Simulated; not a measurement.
Functionals compared on CH3 on the (111) surface of silicon (2x1 π-bonded chains, buckling started the other way; a constructed slab, bottom: 2 H on 2 bottom sites), one in a cell of 52 Å², started at the site 'over Si at depth 1.3 Å #2', in the program (plane waves, PAW). The structure was relaxed with PBE; the other rows are single points on it, each with its references at the same level. Cutoff 420 eV.

Set-up: 40 atoms, 12.2 Å thick at the start with caps and adatoms under the adsorbate (thin: gaps and levels are the slab's own); mesh 3x3x1; 0.01 eV smearing; dipole correction on; 20 atoms held, the rest relaxed; no symmetry held; spin-polarised, ending with about 1.0 μB a cell; orders that need a larger cell were not tried, no spin-orbit, no U, no dispersion correction. At the end it is bonded to Si. In PBE it is, or lies within 0.03 eV of, the lowest of the starts that converged. These notes are the PBE run's. Adsorption energies are against CH4(g) − ½ H2(g). A negative adsorption energy means that the adsorbate is more stable on the surface than in its reference.

```json
[
 {"functional": "PBE", "adsorption energy (eV)": "0.02", "magnetic moment of the cell (μB)": "1.00", "rough cost of the single point": "–"},
 {"functional": "RPBE", "adsorption energy (eV)": "0.07", "magnetic moment of the cell (μB)": "1.00", "rough cost of the single point": "roughly 11 core-minutes"}
]
```

The program is an electronic-structure code.
